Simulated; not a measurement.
## Response to strain in Li2O

Consider Li2O in the anti-fluorite structure (space group Fm-3m, No. 225; a = 4.6261 Å). Axes: x, y, z lie along the cube axes.

Strains are applied to the cell and any free atomic positions relax; under biaxial strain the out-of-plane vector relaxes too; under stress the whole cell relaxes.

Method: Kohn–Sham DFT with the PBE functional, run with PAW and 420 eV plane waves, no SOC.

Candidates:
(a) biaxial strain +1.98 %, plane normal [001], relaxed out of plane
(b) uniaxial stress, 5 GPa tension along z
(c) uniaxial strain ε_yy = −2.20 %

Notes on the quantities. energy relative to the base: free energy F.

### Question
Order them by energy relative to the base, highest first.

### Answer
(a) biaxial strain +1.98 %, plane normal [001], relaxed out of plane (+4.2 meV/atom), (b) uniaxial stress, 5 GPa tension along z (+3.3 meV/atom), (c) uniaxial strain ε_yy = −2.20 % (+2.6 meV/atom)

Stability under load was not tested beyond the relaxation.
